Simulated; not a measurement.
**Effect of W → Pt on W2C**

Consider W₂C (space group P-3m1, No. 164; a = 3.035 Å, c = 4.657 Å).

One thing is altered: every W is replaced by Pt, then cell and atoms are relaxed.

Method: PBE-D3(BJ), scalar-relativistic without spin-orbit coupling, earlier PAW set. k-mesh 16×16×12 (Γ-centred); smearing 0.05 eV (Fermi–Dirac), for the changed cell.

| quantity | base | changed | shift |
|---|---|---|---|
| volume per atom | 12.38 Å³ | 12.64 Å³ | +0.26 Å³ |
| density | 16.97 g/cm³ | 17.61 g/cm³ | +0.64 g/cm³ |
| c/a ratio | 1.534 | 1.221 | -0.3137 |
| space group | P-3m1 (No. 164) | P-3m1 (No. 164) | – |
| band gap | zero | zero | – |

Final structure:

```
CELL_PARAMETERS angstrom
      3.29795     0.00000     0.00000
     -1.64898     2.85611     0.00000
      0.00000     0.00000     4.02612
ATOMIC_POSITIONS crystal
  C  0.00000 0.00000 0.00000
  Pt 0.33333 0.66667 0.25694
  Pt 0.66667 0.33333 0.74306
```

Whether these cells are dynamically stable was not tested. As relaxed here, Pt2C is a hypothetical phase, not in the database extracts checked. All final runs are without spin polarisation. Pt2C changed shape or symmetry markedly on relaxing and may have left the parent's structure type.
